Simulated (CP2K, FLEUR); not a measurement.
A FLEUR input for a self-consistent single point of SrTe (P1, 2 atoms in the cell) (DFT, PBEsol, all-electron FLAPW (FLEUR), scalar-relativistic valence):

Input of the input generator:

```
SrTe
&input film=f /
7.7250492194 0.0000000000 0.0000000000
0.0000000000 7.7250492194 0.0000000000
0.0000000000 0.0000000000 7.7250492194
1.0
1.0 1.0 1.0

2
38 0.0134450000 -0.0029500000 0.0128070000
52 0.4865550000 0.5029500000 0.4871930000

&comp jspins=1 /
&exco xctyp='PBEs' /
&kpt div1=6 div2=6 div3=6 gamma=t /
&end /
```

```xml
<?xml version="1.0" encoding="UTF-8" standalone="no"?>
<fleurInput fleurInputVersion="0.39">
   <comment>
      SrTe                                                                                                
   </comment>
   <calculationSetup>
      <cutoffs Kmax="3.8" Gmax="15.2" GmaxXC="15.2" numbands="0"/>
      <scfLoop itmax="80" minDistance="0.00001" maxIterBroyd="99" imix="Anderson" alpha="0.05" precondParam="0.0" spinf="2.0"/>
      <coreElectrons ctail="T" frcor="F" kcrel="0" coretail_lmax="0"/>
      <xcFunctional name="PBEs" relativisticCorrections="F"/>
      <magnetism jspins="1"/>
      <soc l_soc="F" theta="0.0" phi="0.0" spav="F"/>
      <expertModes spex="0" secvar="F"/>
      <geometryOptimization l_f="T" forcealpha="1.0" forcemix="BFGS" epsdisp="0.00001" epsforce="0.00001"/>
      <ldaU l_linMix="F" mixParam="0.05" spinf="1.0"/>
   </calculationSetup>
   <cell>
      <bzIntegration valenceElectrons="26.0" mode="hist" fermiSmearingEnergy="0.00183747">
         <kPointListSelection listName="default-1"/>
         <!-- k-points included here -->
         <xi:include xmlns:xi="http://www.w3.org/2001/XInclude" href="kpts.xml"> </xi:include>
      </bzIntegration>
      <!-- symmetry operations included here -->
      <xi:include xmlns:xi="http://www.w3.org/2001/XInclude" href="sym.xml"> </xi:include>
      <bulkLattice scale="1.0">
         <bravaisMatrix>
            <row-1>    7.7250492193999998     0.0000000000000000     0.0000000000000000</row-1>
            <row-2>    0.0000000000000000     7.7250492193999998     0.0000000000000000</row-2>
            <row-3>    0.0000000000000000     0.0000000000000000     7.7250492193999998</row-3>
         </bravaisMatrix>
      </bulkLattice>
   </cell>
   <atomSpecies>
      <species name="Strontium (Sr)" element="Sr" atomicNumber="38">
         <mtSphere radius="2.68" gridPoints="925" logIncrement="0.014"/>
         <atomicCutoffs lmax="10" lnonsphr="8"/>
         <electronConfig flipSpins="F">
            <coreConfig>(1s1/2) (2s1/2) (2p1/2) (2p3/2) (3s1/2) (3p1/2) (3p3/2) (3d3/2) (3d5/2)</coreConfig>
            <valenceConfig>(4s1/2) (4p1/2) (4p3/2) (5s1/2)</valenceConfig>
         </electronConfig>
         <energyParameters s="5" p="5" d="4" f="4"/>
         <lo type="SCLO" l="0" n="4" eDeriv="0"/>
         <lo type="SCLO" l="1" n="4" eDeriv="0"/>
      </species>
      <species name="Tellurium (Te)" element="Te" atomicNumber="52">
         <mtSphere radius="2.68" gridPoints="925" logIncrement="0.014"/>
         <atomicCutoffs lmax="10" lnonsphr="8"/>
         <electronConfig flipSpins="F">
            <coreConfig>(1s1/2) (2s1/2) (2p1/2) (2p3/2) (3s1/2) (3p1/2) (3p3/2) (4s1/2) (3d3/2) (3d5/2) (4p1/2) (4p3/2)</coreConfig>
            <valenceConfig>(5s1/2) (4d3/2) (4d5/2) (5p1/2) (5p3/2)</valenceConfig>
            <stateOccupation state="(5p1/2)" spinUp="0.6666666666667" spinDown="0.6666666666667"/>
            <stateOccupation state="(5p3/2)" spinUp="1.3333333333333" spinDown="1.3333333333333"/>
         </electronConfig>
         <energyParameters s="5" p="5" d="5" f="4"/>
         <lo type="SCLO" l="2" n="4" eDeriv="0"/>
      </species>
   </atomSpecies>
   <atomGroups>
      <atomGroup species="Strontium (Sr)">
         <relPos label="                   1">.0134450000 -.0029500000 .0128070000</relPos>
         <force calculate="T" relaxXYZ="TTT"/>
      </atomGroup>
      <atomGroup species="Tellurium (Te)">
         <relPos label="                   2">.4865550000 -.4970500000 .4871930000</relPos>
         <force calculate="T" relaxXYZ="TTT"/>
      </atomGroup>
   </atomGroups>
   <output dos="F" band="F" slice="F">
      <checks vchk="F" cdinf="F"/>
      <bandDOS minEnergy="-.5*Htr" maxEnergy="0.5*Htr" sigma="0.015" storeEVData="T"/>
      <vacuumDOS vacdos="F" integ="F" star="F" nstars="0" locx1="0.0" locy1="0.0" locx2="0.0" locy2="0.0" nstm="0" tworkf="0.0"/>
      <unfoldingBand unfoldBand="F" supercellX="1" supercellY="1" supercellZ="1"/>
      <plotting iplot="0" polar="F">
         <plot TwoD="T" vec1="  1.0  0.0  0.0" vec2="  0.0  1.0  0.0" vec3="  0.0  0.0  1.0" zero="  0.0  0.0  0.0" file="plot"/>
      </plotting>
      <chargeDensitySlicing numkpt="0" minEigenval="0.0" maxEigenval="0.0" nnne="0" pallst="F"/>
      <specialOutput eonly="F"/>
      <magneticCircularDichroism mcd="F" energyLo="-10.0" energyUp="0.0"/>
   </output>
  <!-- We include the file relax.xml here to enable relaxations (see documentation) -->
  <xi:include xmlns:xi="http://www.w3.org/2001/XInclude" href="relax.xml"> <xi:fallback/> </xi:include>
</fleurInput>
```

Task: Give the CP2K input for the same structure, mesh, smearing and functional.

Result: This is the input that was run; spellings and numerical settings could be chosen otherwise.

```
&GLOBAL
  PROJECT bulk
  RUN_TYPE ENERGY_FORCE
  PRINT_LEVEL LOW
&END GLOBAL
&FORCE_EVAL
  METHOD Quickstep
  STRESS_TENSOR ANALYTICAL
  &DFT
    BASIS_SET_FILE_NAME BASIS_MOLOPT
    POTENTIAL_FILE_NAME GTH_POTENTIALS
    &QS
      METHOD GPW
      EPS_DEFAULT 1E-10
    &END QS
    &MGRID
      CUTOFF 500
      REL_CUTOFF 50
      NGRIDS 5
    &END MGRID
    &SCF
      SCF_GUESS ATOMIC
      EPS_SCF 1E-6
      MAX_SCF 100
      ADDED_MOS 4
      &DIAGONALIZATION
        ALGORITHM STANDARD
      &END DIAGONALIZATION
      &MIXING
        METHOD BROYDEN_MIXING
        ALPHA 0.2
        NBUFFER 8
        BETA 1
      &END MIXING
      &SMEAR ON
        METHOD FERMI_DIRAC
        ELECTRONIC_TEMPERATURE [K] 580.23
      &END SMEAR
    &END SCF
    &KPOINTS
      SCHEME MONKHORST-PACK 6 6 6
      GAMMA_CENTERED T
    &END KPOINTS
    &XC
      &XC_FUNCTIONAL
        &PBE
          PARAMETRIZATION PBESOL
        &END PBE
      &END XC_FUNCTIONAL
    &END XC
    &PRINT
      &MO
        EIGENVALUES T
        OCCUPATION_NUMBERS T
        NDIGITS 8
        FILENAME mo
        &EACH
          QS_SCF 0
        &END EACH
        ADD_LAST NUMERIC
      &END MO
      &MULLIKEN OFF
      &END MULLIKEN
    &END PRINT
  &END DFT
  &SUBSYS
    &CELL
      A 4.08792000 0.00000000 0.00000000
      B 0.00000000 4.08792000 0.00000000
      C 0.00000000 0.00000000 4.08792000
      PERIODIC XYZ
    &END CELL
    &COORD
      Sr       0.05496208    -0.01205936     0.05235399
      Te       1.98899792     2.05601936     1.99160601
    &END COORD
    &KIND Sr
      BASIS_SET DZVP-MOLOPT-SR-GTH
      POTENTIAL GTH-PBE-q10
    &END KIND
    &KIND Te
      BASIS_SET DZVP-MOLOPT-SR-GTH
      POTENTIAL GTH-PBE-q6
    &END KIND
  &END SUBSYS
  &PRINT
    &FORCES ON
    &END FORCES
    &STRESS_TENSOR ON
    &END STRESS_TENSOR
  &END PRINT
&END FORCE_EVAL
```

Basis, cutoffs, solver keys and any potentials are the target program's own. This input uses DFT PBEsol, GPW, DZVP-MOLOPT-SR-GTH basis, GTH-PBE potentials (GTH_POTENTIALS).

The starting cell comes from a database of computed structures (which also holds hypothetical and non-ambient phases and stackings), without a prior relaxation at this level. Its atoms were displaced at random from the sites of space group no. 221.
